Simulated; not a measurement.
## TiAl3: response to strain

The reference is TiAl$_{3}$ (space group I4/mmm, No. 139; relaxed with 0.1 eV smearing).

```xyz
4
Lattice="-1.9130 1.9130 4.2766 1.9130 -1.9130 4.2766 1.9130 1.9130 -4.2766" Properties=species:S:1:pos:R:3 pbc="T T T"
Al     0.0000     0.0000     4.2766
Al     0.0000     1.9130     2.1383
Al     1.9130     0.0000     2.1383
Ti     0.0000     0.0000     0.0000
```

Cartesian axes are those of the cell as printed.

Strains are applied to the cell and any free atomic positions relax; under biaxial strain the out-of-plane vector relaxes too; under stress the whole cell relaxes.

Level of theory: r2SCAN, spin-orbit coupling left out, earlier PAW set.

Notes on the quantities. energy relative to the base: free energy F.

```csv
variant,volume per atom,energy relative to the base,space group
base,15.65 Å³,0 meV/atom,I4/mmm (No. 139)
"biaxial strain +1.81 %, plane normal [001], relaxed out of plane",16.10 Å³,+8.5 meV/atom,I4/mmm (No. 139)
uniaxial strain ε_xx = +2.48 %,16.04 Å³,+6.1 meV/atom,Immm (No. 71)
"uniaxial stress, 1 GPa compression along x",15.61 Å³,+0.3 meV/atom,Immm (No. 71)
"uniaxial stress, 1 GPa tension along x",…,+0.3 meV/atom,Immm (No. 71)
"uniaxial stress, 5 GPa tension along z",15.91 Å³,+5.8 meV/atom,I4/mmm (No. 139)
```

Task: Complete the table.

Result: 
- uniaxial stress, 1 GPa tension along x, volume per atom: 15.69 Å³

Beyond what the load breaks, stability against distortions was not tested. The final runs are not spin-polarised.
